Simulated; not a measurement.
## A computed series for ZrN: response to strain

Take ZrN in the rock salt structure (space group Fm-3m, No. 225; a = 4.5956 Å; relaxed with 0.1 eV smearing) as the base. Axes: x, y, z lie along the cube axes.

Strains are applied to the cell and any free atomic positions relax; under biaxial strain the out-of-plane vector relaxes too.

All numbers come from PBE (PAW, spin-orbit coupling left out), earlier PAW set.

Candidates:
(a) biaxial strain +0.84 %, plane normal [001], relaxed out of plane
(b) strain tensor (xx, yy, zz, yz, xz, xy) = (−0.88, +1.76, −0.38, +0.76, +0.37, −1.01) %
(c) strain tensor (xx, yy, zz, yz, xz, xy) = (−1.16, +0.10, −1.36, +0.56, +1.10, +1.49) %
(d) uniaxial strain ε_yy = +2.16 %

Notes on the quantities. energy relative to the base: free energy F.

**Question.** Order them by energy relative to the base, highest first.

**Answer.** (c) strain tensor (xx, yy, zz, yz, xz, xy) = (−1.16, +0.10, −1.36, +0.56, +1.10, +1.49) % (+15 meV/atom), (b) strain tensor (xx, yy, zz, yz, xz, xy) = (−0.88, +1.76, −0.38, +0.76, +0.37, −1.01) % (+9.2 meV/atom), (d) uniaxial strain ε_yy = +2.16 % (+8.5 meV/atom), (a) biaxial strain +0.84 %, plane normal [001], relaxed out of plane (+3.1 meV/atom)

Whether these cells are dynamically stable was not tested. All final runs are without spin polarisation. An odd electron count without spin: ZrN.
